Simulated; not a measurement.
AlN: x(Ga) = 0.333, 12 atoms, Cmc2_1

Take AlN in the wurtzite structure (space group P6_3mc, No. 186; a = 3.130 Å, c = 5.018 Å) as the base.

The other end (x = 1) is GaN in the wurtzite structure (space group P6_3mc, No. 186): 11.76 Å³/atom, gap 1.71 eV.

It is then changed as follows: a fraction x = 0.333 of the Al sites is given to Ga, ordered in a cell of 12 atoms (starting symmetry Cmc2_1) and fully relaxed.

All numbers come from DFT with PBE, PAW potentials and a 420 eV plane-wave cutoff, without spin-orbit coupling. Settings: 7×7×7 k-points, 0.05 eV Fermi–Dirac smearing, for the changed cell.

The volume per atom rises by 0.36 Å³, from 10.65 Å³ to 11.01 Å³ and the density rises by 0.97 g/cm³ to 4.17 g/cm³. The shortest interatomic distance decreases by 0.006 bohr, from 3.595 bohr to 3.589 bohr and the band gap decreases by 0.80 eV (4.03 eV → 3.23 eV). The gap character (in this cell's own zone, which can be folded) stays direct at Γ and the valence-band top at Γ (three highest levels, from the VBM) changes from 0.00, -0.20, -0.20 eV to 0.00, -0.08, -0.08 eV. The mixing energy is +2 meV/atom and the deviation of the volume from the linear (Vegard-type) interpolation is -0.1 %. The bowing parameter b of this ordering, from Eg = [1−x] Eg[0] + x Eg[1] − b x [1−x], is 0.1 eV and the mean first-shell distances amounts to Al–N 1.904 Å (end compound 1.903 Å), Ga–N 1.974 Å (end compound 1.967 Å).

Final structure:

```
CELL_PARAMETERS angstrom
      4.73618    -2.73326     0.00000
      4.73618     2.73326     0.00000
      0.00000     0.00000     5.10276
ATOMIC_POSITIONS crystal
  Al 0.00217 0.33357 0.49769
  Al 0.66643 0.99783 0.49769
  Ga 0.33089 0.66911 0.49816
  Al 0.33357 0.00217 0.99769
  Al 0.99783 0.66643 0.99769
  Ga 0.66911 0.33089 0.99816
  N  0.00928 0.33321 0.87243
  N  0.66679 0.99072 0.87243
  N  0.32454 0.67546 0.88601
  N  0.33321 0.00928 0.37243
  N  0.99072 0.66679 0.37243
  N  0.67546 0.32454 0.38601
```

Cost of the whole job for the changed cell (relaxation, final SCF and bands): very roughly 4 core-minutes.

These are small ordered cells, not random alloys; other orderings at the same x differ. Whether these cells are dynamically stable was not tested. Labels are those of the standard path for the cell's own space group.
